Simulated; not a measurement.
HCl on the (10-10) surface of alpha quartz (every outer O closed by H; a constructed slab, bottom: O), one in a cell of 28 Å², energies for each. Energies are against HCl(g), without zero-point or thermal terms; each row is named by its start.

Host crystal: alpha quartz, with a band gap (PBE, scalar-relativistic without spin-orbit coupling).

Method: PBE with D3(BJ) dispersion (plane waves to 420 eV, PAW).

Slab: 29 atoms with the HCl, 12.2 Å thick at the start with caps and adatoms under the adsorbate (thin: gaps and levels are the slab's own); k 4x4x1, smearing 0.01 eV, dipole-corrected; 13 atoms held, the rest relaxed; each run with such symmetry as its start has; no spin, no spin-orbit, no U.

A negative adsorption energy means that the adsorbate is more stable on the surface than in its reference. Starts that drift may end in the same place. Heights count from the mean of the top host atoms. The nearest host atom and any bonds to the host are those of the Cl atom.

| starting site | E_ads (eV) | height (Å) | nearest host atom (Å) | bonded to | change of the vacuum step (eV) | lateral drift (Å) |
|---|---|---|---|---|---|---|
| top H | -0.60 | 1.04 | H 2.33 | none within bonding distance | 1.39 | 2.1 |
| over H at depth 0.9 Å | -0.49 | 1.32 | H 2.22 | none within bonding distance | 0.77 | 1.9 |
| over O at depth 0.9 Å | -0.60 | 1.03 | H 2.33 | none within bonding distance | 1.38 | 2.2 |
